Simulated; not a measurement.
Consider these faces of anatase TiO2, relaxed from ideal cuts in 1x1 cells with the symmetry of the cut kept (so the Ti–O–Ti bridges on (001) stay symmetric): (001), (100), (101), (110).

Level of theory: PBE (plane waves to 420 eV, PAW).

**Question.** Order them by surface energy (lowest first) at the level PBE.

**Answer.** (101) (0.45 J/m²), (100) (0.59 J/m²), (001) (1.04 J/m²), (110) (1.06 J/m²). The last two are nearly tied, and (001) can lower its energy further if its bridges are let distort.
